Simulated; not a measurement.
**Alloy series in Ca3GeO**

The parent structure is Ca3GeO in the anti-perovskite structure (space group Pm-3m, No. 221).

```
Ca3GeO
1.0
    4.67028     0.00000     0.00000
    0.00000     4.67028     0.00000
    0.00000     0.00000     4.67028
Ca Ge O
3 1 1
Direct
  0.50000   0.50000   0.00000
  0.00000   0.50000   0.50000
  0.50000   0.00000   0.50000
  0.00000   0.00000   0.00000
  0.50000   0.50000   0.50000
```

The other end (x = 1) is Ca$_{3}$OsO in the anti-perovskite structure (space group Pm-3m, No. 221; a hypothetical phase, not in the database extracts checked): 19.26 Å³/atom, gap zero; this end may not be an ambient phase.

Os replaces a fraction x of Ge; each row is one arrangement (x, atoms in the cell, starting space group or random), fully relaxed.

All numbers come from an electronic-structure code, PBEsol, PAW, cutoff 420 eV, no spin-orbit coupling.

Notes on the quantities. mixing energy: to 0.01 eV only: unlike meshes or grids; against an end that may be hypothetical; deviation of the volume from the linear: Vegard-type) interpolation.

| case | density | mixing energy | deviation of the volume from the linear |
|---|---|---|---|
| base | 3.40 g/cm³ | – | – |
| x(Os) = 0.5, 10 atoms, Fm-3m | 4.48 g/cm³ | +0.03 eV/atom | +0.1 % |
| x(Os) = 0.5, 10 atoms, P4/mmm (arrangement A) | 4.47 g/cm³ | +0.01 eV/atom | +0.3 % |
| x(Os) = 0.5, 10 atoms, P4/mmm (arrangement B) | 4.48 g/cm³ | 0.00 eV/atom | +0.1 % |

Each cell is one ordered arrangement of few atoms, which overstates ordering effects compared with a random alloy. With Os present, leaving out spin-orbit coupling can change the band edges. No phonon test of stability was made. No Hubbard U is applied, and correlation can decide whether such a compound is a metal. All final runs are without spin polarisation. A zero or small gap of Ca6OsGeO2 and Ca3GeO can be the functional's error rather than a property of the material.
